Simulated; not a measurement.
# Direct exchange of Pt with a neighbouring vacancy in fcc Cu, neutral cell

Defect migration in fcc Cu: Pt-vacancy pair (Pt on one host Cu site, one Cu site vacant), neutral cell. Computed with PBE, PAW (plane waves to 420 eV).

32-site cell at the relaxed PBE lattice, a 2×2×2 k-point mesh shifted by half a step, smearing 0.10 eV, spin-restricted, no finite-size correction. Energies are static. Spin-orbit coupling is left out. Forms of the defect that were not tried may lie lower.

Barriers: single points on a 4×4×4 k-point mesh shifted by half a step at the bands' geometries (they differ from the bands' own by up to 0.21 eV, and are uncertain by about as much).

| Route | Start site over the lowest site run (eV) | Hop (Å) | Forward barrier (eV) | Backward barrier (eV) | Neighbours at the start | Neighbours at the saddle | Saddle order | Forward, on the band's own sampling (eV) |
|---|---|---|---|---|---|---|---|---|
| direct exchange of Pt with the vacancy (Pt-vacancy distance between ideal sites 2.57 Å throughout) | 0.00 | 2.43 | 1.07 | 1.07 | 4 Cu at 2.58, 2 Cu at 2.60, 4 Cu at 2.63, Cu at 2.64 Å | 4 Cu at 2.46, 4 Cu at 2.79 Å | not checked, on a symmetry element | 0.86 |

Paths come from climbing-image nudged elastic band runs.  A band can be held on a symmetry element, so unchecked saddle points there may be too high.

The whole set of runs took roughly 1.2 core-hours.
